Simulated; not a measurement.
Starting structure for Cl on the 1x1 (100) surface of rock-salt HfC (cut with top plane C + Hf), one in a 1x1 cell, started at the site 'top Hf'.

```yaml
crystal:
  lattice:
    - [3.28895, 0.00000, 0.00000]
    - [0.00000, 3.28895, 0.00000]
    - [0.00000, 0.00000, 26.00000]
  atoms:
    - { symbol: C, position: [0.00000, 0.00000, 0.36554] }
    - { symbol: Hf, position: [0.50000, 0.50000, 0.36923] }
    - { symbol: C, position: [0.50000, 0.50000, 0.45506] }
    - { symbol: Hf, position: [0.00000, 0.00000, 0.45608] }
    - { symbol: C, position: [0.00000, 0.00000, 0.54494] }
    - { symbol: Hf, position: [0.50000, 0.50000, 0.54392] }
    - { symbol: C, position: [0.50000, 0.50000, 0.63446] }
    - { symbol: Hf, position: [0.00000, 0.00000, 0.63077] }
    - { symbol: Cl, position: [0.00000, 0.00000, 0.73984] }
```

Computed with PBE (plane waves to 420 eV, PAW).

Set-up: 9 atoms, 7.0 Å thick at the start under the adsorbate (thin: gaps and levels are the slab's own); mesh 8x8x1; 0.1 eV smearing; dipole correction on; 4 atoms held, the rest relaxed; held to the start's symmetry, so lower structures may exist; no spin, no spin-orbit, no U, no dispersion correction. Held atoms (counted from 1): 1, 2, 3, 4.

Problem. Which atoms move most when this structure relaxes, how far, and what energy is gained?

Solution. the energy falls by 0.64 eV. At the end it is bonded to Hf. In PBE this state lies 0.08 eV over the lowest of the starts that converged ('hollow C-C-Hf-Hf'). Moves over a fifth of the largest (Å, atoms counted from 1):

```tsv
atom	Δx	Δy	Δz
Hf8	0.00	0.00	0.25
Cl9	0.00	0.00	-0.22
C7	0.00	0.00	-0.08
Hf6	0.00	0.00	0.05
```

Path of the relaxation:

| step | E − E_final (eV) | largest force component (eV/Å) |
|---|---|---|
| 1 | 0.644 | 2.904 |
| 2 | 0.202 | 1.366 |
| 3 | 0.073 | 1.345 |
| 4 | 0.015 | 0.464 |
| 5 | 0.001 | 0.099 |
| 6 | 0.000 | 0.011 |
